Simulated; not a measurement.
Surface energy of the (110) surface of C49 TiSi2 in its 1x1 cell (cut with top plane Ti, bottom plane Ti), outermost plane spacing 0.50 Å in the ideal cut, worked from total energies, which count from the potentials' own zero.

Computed with PBE (plane waves to 420 eV, PAW).

Model: 24-atom slab, Si16Ti8, 13.0 Å thick at the start, 11x6x1 mesh, Fermi-Dirac 0.1 eV, dipole correction, all atoms relaxed; start symmetry kept, larger cells not searched; no spin, no spin-orbit, no U.

```csv
quantity,value
"slab, Si16Ti8",-30178.1201 eV
"bulk cell, Si4Ti2, on the slab's in-plane mesh",-7545.9651 eV
area of one face,25.078 Å²
```

What surface energy follows, as the mean over the slab's two faces?

the slab holds N = 4 bulk cells, so E(slab) − N·E(bulk) = 5.740 eV. Divided by 2A = 50.16 Å² this is 114.4 meV/Å², and with 1 eV/Å² = 16.02 J/m², γ = 1.83 J/m².
